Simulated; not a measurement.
Start of a relaxation of zinc-blende GaAs (0 0 1) on cubic SrTiO3 (0 0 1) (film strained to the substrate, started from cuts of the bulks and a machine-learned relaxation; slabs Sr4O10Ti3 and As4Ga4, which can lie off the formulas), prepared with a machine-learned potential:

```
CELL_PARAMETERS angstrom
      3.93679     0.00000     0.00846
      0.00000     3.93679     0.08012
      1.69787     0.53500    27.55716
ATOMIC_POSITIONS crystal
  Sr 0.98953 0.11610 0.04783
  O  0.49958 0.59918 0.03551
  Sr 0.92653 0.06307 0.19165
  Ti 0.46041 0.59006 0.11600
  O  0.96372 0.59274 0.11042
  O  0.46349 0.08914 0.11044
  O  0.43160 0.56614 0.18268
  Sr 0.86128 0.02560 0.33837
  Ti 0.39440 0.54291 0.26345
  O  0.89768 0.54191 0.25641
  O  0.39742 0.04297 0.25625
  O  0.36493 0.52260 0.32997
  Sr 0.79571 0.00366 0.48270
  Ti 0.32868 0.51031 0.41091
  O  0.83202 0.50469 0.40428
  O  0.33206 0.00493 0.40415
  O  0.30004 0.48072 0.47670
  As 0.71458 0.39391 0.69544
  As 0.24576 0.90206 0.58352
  As 0.61681 0.18763 0.91305
  As 0.16502 0.82267 0.80437
  Ga 0.68993 0.88097 0.74956
  Ga 0.24334 0.38829 0.63820
  Ga 0.51567 0.65813 0.96721
  Ga 0.14196 0.30295 0.85775
```

The numbers are results of PBE (plane waves to 420 eV, PAW), not measurements. No spin–orbit coupling; the runs are not spin-polarised. Its k-point mesh 6×6×1, Fermi–Dirac width 0.05 eV.

Held fixed: cell quantities a, b, gamma; free forces relaxed under 0.04 eV/Å.

**Question.** What does it relax into, and how much energy is released?

**Answer.** The energy falls by 0.460 eV, and the end has space group P1.

```
CELL_PARAMETERS angstrom
      3.93609     0.00233    -0.07475
      0.00051     3.93509     0.14073
      1.11661     0.97072    26.99509
ATOMIC_POSITIONS crystal
  Sr 0.89290 0.16290 0.04317
  O  0.39252 0.67078 0.02719
  Sr 0.87099 0.09109 0.18927
  Ti 0.38247 0.62868 0.11271
  O  0.88313 0.63190 0.10579
  O  0.38377 0.13182 0.10590
  O  0.37201 0.59513 0.18004
  Sr 0.84816 0.01872 0.33851
  Ti 0.35982 0.55591 0.26269
  O  0.86094 0.55755 0.25522
  O  0.36091 0.05767 0.25523
  O  0.34989 0.52126 0.32987
  Sr 0.82297 0.94871 0.48576
  Ti 0.33576 0.48281 0.41351
  O  0.83855 0.48340 0.40617
  O  0.33881 0.98389 0.40577
  O  0.32802 0.44709 0.47997
  As 0.79451 0.33566 0.69843
  As 0.30941 0.89046 0.58822
  As 0.77581 0.22272 0.92344
  As 0.27602 0.78115 0.80786
  Ga 0.78429 0.80928 0.75188
  Ga 0.30343 0.36405 0.64164
  Ga 0.41863 0.70613 0.95691
  Ga 0.28845 0.25457 0.86168
```
